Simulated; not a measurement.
Ca₃P₂ (Pm-3m, No. 221, 5 atoms in the cell; start mp-1013547), treated with dielectric-dependent PBEsol hybrid (PAW).

Numerical settings: plane-wave cutoff 460 eV, 4×4×4 k mesh, Fermi–Dirac smearing 0.01 eV, exact-exchange fraction 0.081 as found, scalar-relativistic PAW data made under PBE.

The cell is the one relaxed with PBEsol. Conventional cell: a = 5.2420 Å, b = 5.2420 Å, c = 5.2420 Å, α = 90.00°, β = 90.00°, γ = 90.00°.

```
CELL_PARAMETERS angstrom
      5.24195     0.00000     0.00000
      0.00000     5.24195     0.00000
      0.00000     0.00000     5.24195
ATOMIC_POSITIONS crystal
  Ca 0.00000 0.50000 0.50000
  Ca 0.50000 0.00000 0.50000
  Ca 0.50000 0.50000 0.00000
  P  0.00000 0.00000 0.00000
  P  0.50000 0.50000 0.50000
```

**Question.** List the 20 lowest band energies at Γ above −25 eV (eV, relative to the valence band maximum), grouping those that round alike.

**Answer.** At Γ: -22.72 (×3), -22.60 (×3), -22.52 (×3), -10.49, -8.68, -1.80 (×3), 0.00 (×3), 0.72, 1.32 (×2).

Note: the run warned that its exchange threshold was loose for the stress.

A start named mp-… is a Materials Project structure, which need not be a measured phase.

The program is an electronic-structure code.
